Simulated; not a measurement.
Functionals compared on H on the 1x1 (100) surface of monoclinic ZrO2 (cut with top plane 2 O), one in a 1x1 cell, started at the site 'top O', in the program (plane waves, PAW). The structure was relaxed with PBE; the other rows are single points on it, each with its references at the same level. Cutoff 420 eV (500 eV for r2SCAN). The points keep PBE's geometry, so the relaxation of a polaron and the settling of charge on one site are left out.

Host crystal: monoclinic ZrO2, with a band gap (PBE, scalar-relativistic without spin-orbit coupling).

Model: 25-atom slab, 9.4 Å thick at the start under the adsorbate (thin: levels are the slab's own), 4x4x1 mesh, Fermi-Dirac 0.01 eV, dipole correction, 12 atoms held, the rest relaxed; no symmetry held; spin-polarised, no spin-orbit, no U, no dispersion correction. The starting moment vanished. With an odd number of electrons and no moment, the covered slab is a metal in these runs, though its host has a gap. At the end it is bonded to O. In PBE it is, or lies within 0.03 eV of, the lowest of the starts that converged. These notes are the PBE run's. r2SCAN: The program's check for a lower electronic state was not made. Adsorption energies are against ½ H2(g). A negative adsorption energy means that the adsorbate is more stable on the surface than in its reference.

| functional | adsorption energy (eV) | highest filled level below the top vacuum level (eV) | magnetic moment of the cell (μB) | rough cost of the single point |
|---|---|---|---|---|
| PBE | 0.72 | 2.63 | 0.00 | – |
| RPBE | ___ | ___ | 0.00 | roughly 5 core-minutes |
| r2SCAN | 0.85 | 2.51 | 0.00 | around 9 core-minutes (rough) |

Complete the blanks.


- RPBE, adsorption energy (eV): 0.90
- RPBE, highest filled level below the top vacuum level (eV): 2.47

The program is a first-principles code.
